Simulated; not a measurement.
**Response to strain in TiC**

The reference is TiC in the rock salt structure (space group Fm-3m, No. 225; a = 4.333 Å; relaxed with 0.1 eV smearing). Axes: x, y, z lie along the cube axes.

Strains are applied to the cell and any free atomic positions relax; under biaxial strain the out-of-plane vector relaxes too.

Level of theory: Kohn–Sham DFT with the PBE functional, run with PAW and 420 eV plane waves, no spin-orbit coupling, earlier PAW set.

Candidates:
(a) uniaxial strain ε_xx = −0.93 %
(b) biaxial strain +4.98 %, plane normal [001], relaxed out of plane
(c) uniaxial strain ε_xx = −0.67 %
(d) uniaxial strain ε_xx = +3.52 %

Notes on the quantities. energy relative to the base: free energy F.

Q: Order them by energy relative to the base, lowest first.

A: (c) uniaxial strain ε_xx = −0.67 % (+0.7 meV/atom), (a) uniaxial strain ε_xx = −0.93 % (+1.4 meV/atom), (d) uniaxial strain ε_xx = +3.52 % (+18 meV/atom), (b) biaxial strain +4.98 %, plane normal [001], relaxed out of plane (+76 meV/atom)

Whether these cells are dynamically stable was not tested. All final runs are without spin polarisation.
